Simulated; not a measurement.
CrF₆ (space group R-3, No. 148; non-magnetic; a cell from a computed database, its experimental status unchecked)

```cif
data_CrF6
_chemical_formula_sum 'Cr1 F6'
_space_group_name_H-M_alt 'P 1'
_space_group_IT_number 1
_cell_length_a 5.67573
_cell_length_b 5.67573
_cell_length_c 5.67573
_cell_angle_alpha 55.458
_cell_angle_beta 55.458
_cell_angle_gamma 55.458
loop_
_space_group_symop_operation_xyz
  'x, y, z'
loop_
_atom_site_label
_atom_site_type_symbol
_atom_site_fract_x
_atom_site_fract_y
_atom_site_fract_z
_atom_site_occupancy
Cr1 Cr 0.00000 0.00000 0.00000 1
F1 F 0.33557 0.07222 0.80078 1
F2 F 0.66443 0.92778 0.19922 1
F3 F 0.80078 0.33557 0.07222 1
F4 F 0.19922 0.66443 0.92778 1
F5 F 0.07222 0.80078 0.33557 1
F6 F 0.92778 0.19922 0.66443 1
```

Computed with an electronic-structure code, PBEsol+U (U_eff on d states: Cr 3.70 eV), PAW, cutoff 420 eV, no spin-orbit coupling. k-mesh 8×8×8 (Γ-centred); smearing 0.05 eV (Fermi–Dirac).

```yaml
volume_per_atom: 16.52 Å³
density: 2.38 g/cm³
band_gap: "2.05 eV (uncertain: the edges found on the path are not clean extrema)"
total_energy: -1163.572 eV/atom (σ→0; compares only within this code and set-up)
```

Whether these cells are dynamically stable was not tested. Starting moments died away, wholly or in part, for the base; another magnetic solution may exist. The final runs are not spin-polarised. The U values are a database's picks, fitted on other projectors than the ortho-atomic ones used here.
